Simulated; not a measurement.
Start of a relaxation of (AlN)7/(ZnO)7 zinc blende (110) superlattice on AlN (AlN and ZnO held in this type, which need not be the stable form):

```yaml
crystal:
  lattice:
    - [3.11347, 0.00000, 0.00000]
    - [0.00000, 4.40308, 0.00000]
    - [0.00000, 0.00000, 22.76263]
  atoms:
    - { symbol: Al, position: [0.00000, 0.00000, 0.00000] }
    - { symbol: N, position: [0.50000, 0.25000, 0.00000] }
    - { symbol: Al, position: [0.50000, 0.50000, 0.06839] }
    - { symbol: N, position: [0.00000, 0.75000, 0.06839] }
    - { symbol: Al, position: [0.00000, 0.00000, 0.13678] }
    - { symbol: N, position: [0.50000, 0.25000, 0.13678] }
    - { symbol: Al, position: [0.50000, 0.50000, 0.20517] }
    - { symbol: N, position: [0.00000, 0.75000, 0.20517] }
    - { symbol: Al, position: [0.00000, 0.00000, 0.27356] }
    - { symbol: N, position: [0.50000, 0.25000, 0.27356] }
    - { symbol: Al, position: [0.50000, 0.50000, 0.34195] }
    - { symbol: N, position: [0.00000, 0.75000, 0.34195] }
    - { symbol: Al, position: [0.00000, 0.00000, 0.41034] }
    - { symbol: N, position: [0.50000, 0.25000, 0.41034] }
    - { symbol: Zn, position: [0.50000, 0.50000, 0.48177] }
    - { symbol: O, position: [0.00000, 0.75000, 0.48177] }
    - { symbol: Zn, position: [0.00000, 0.00000, 0.55624] }
    - { symbol: O, position: [0.50000, 0.25000, 0.55624] }
    - { symbol: Zn, position: [0.50000, 0.50000, 0.63070] }
    - { symbol: O, position: [0.00000, 0.75000, 0.63070] }
    - { symbol: Zn, position: [0.00000, 0.00000, 0.70517] }
    - { symbol: O, position: [0.50000, 0.25000, 0.70517] }
    - { symbol: Zn, position: [0.50000, 0.50000, 0.77964] }
    - { symbol: O, position: [0.00000, 0.75000, 0.77964] }
    - { symbol: Zn, position: [0.00000, 0.00000, 0.85410] }
    - { symbol: O, position: [0.50000, 0.25000, 0.85410] }
    - { symbol: Zn, position: [0.50000, 0.50000, 0.92857] }
    - { symbol: O, position: [0.00000, 0.75000, 0.92857] }
```

The numbers are results of PBE (plane waves to 420 eV, PAW), not measurements. Scalar-relativistic, without spin–orbit coupling. Its k-point mesh 8×6×1, Fermi–Dirac width 0.01 eV.

Held fixed: cell quantities a, b, angles; free forces relaxed under 0.02 eV/Å.

Question: What does it relax into, and how much energy is released?

Answer: The energy falls by 0.760 eV, and the end has space group Pmm2, which the start had and the run cannot lower.

```yaml
crystal:
  lattice:
    - [3.11347, 0.00000, 0.00000]
    - [0.00000, 4.40308, 0.00000]
    - [0.00000, 0.00000, 22.78164]
  atoms:
    - { symbol: Al, position: [0.00000, 0.99262, 0.00093] }
    - { symbol: N, position: [0.50000, 0.22732, 0.00253] }
    - { symbol: Al, position: [0.50000, 0.48491, 0.06871] }
    - { symbol: N, position: [0.00000, 0.73357, 0.06795] }
    - { symbol: Al, position: [0.00000, 0.98450, 0.13672] }
    - { symbol: N, position: [0.50000, 0.23430, 0.13702] }
    - { symbol: Al, position: [0.50000, 0.48409, 0.20517] }
    - { symbol: N, position: [0.00000, 0.73429, 0.20517] }
    - { symbol: Al, position: [0.00000, 0.98450, 0.27361] }
    - { symbol: N, position: [0.50000, 0.23430, 0.27332] }
    - { symbol: Al, position: [0.50000, 0.48491, 0.34163] }
    - { symbol: N, position: [0.00000, 0.73357, 0.34239] }
    - { symbol: Al, position: [0.00000, 0.99262, 0.40941] }
    - { symbol: N, position: [0.50000, 0.22732, 0.40781] }
    - { symbol: Zn, position: [0.50000, 0.48507, 0.47796] }
    - { symbol: O, position: [0.00000, 0.78031, 0.47860] }
    - { symbol: Zn, position: [0.00000, 0.00533, 0.55489] }
    - { symbol: O, position: [0.50000, 0.28115, 0.55557] }
    - { symbol: Zn, position: [0.50000, 0.50642, 0.63025] }
    - { symbol: O, position: [0.00000, 0.78163, 0.62994] }
    - { symbol: Zn, position: [0.00000, 0.00628, 0.70517] }
    - { symbol: O, position: [0.50000, 0.28110, 0.70517] }
    - { symbol: Zn, position: [0.50000, 0.50642, 0.78009] }
    - { symbol: O, position: [0.00000, 0.78163, 0.78040] }
    - { symbol: Zn, position: [0.00000, 0.00533, 0.85545] }
    - { symbol: O, position: [0.50000, 0.28115, 0.85477] }
    - { symbol: Zn, position: [0.50000, 0.48507, 0.93238] }
    - { symbol: O, position: [0.00000, 0.78031, 0.93174] }
```
